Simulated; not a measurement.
## Hypothetical zinc blende SnSe under a change: uniaxial strain ε_xx = +0.45 %

Consider SnSe in the zinc blende structure (space group F-43m, No. 216; a = 6.650 Å; a hypothetical phase, not in the database extracts checked; relaxed with 0.1 eV smearing). Axes: x, y, z lie along the cube axes.

Modification: uniaxial strain ε_xx = +0.45 %, all other strain components held at zero; the atoms relax in the strained cell.

Level of theory: PBEsol/PAW, no spin-orbit coupling. Γ-centred 15×15×15 mesh, Fermi–Dirac width 0.1 eV.

* **Volume per atom**: 36.92 Å³ (base 36.76 Å³)
* **Shortest interatomic distance**: 2.884 Å (base 2.879 Å)
* **Energy relative to the base (free energy F)**: +0.1 meV/atom
* **Band gap**: zero (base zero)
* **Stress (xx, yy, zz, yz, xz, xy; compression positive)**: (-0.1, -0.2, -0.2, 0.0, 0.0, 0.0) GPa

Final structure:

```
SnSe
1.0
    0.00000     3.32492     3.32492
    3.33988     0.00000     3.32492
    3.33988     3.32492     0.00000
Se Sn
1 1
Direct
  0.75000   0.75000   0.75000
  0.00000   0.00000   0.00000
```

No phonon test of stability was made. The final runs are not spin-polarised. The zero or small gap of SnSe can change with the level of theory.
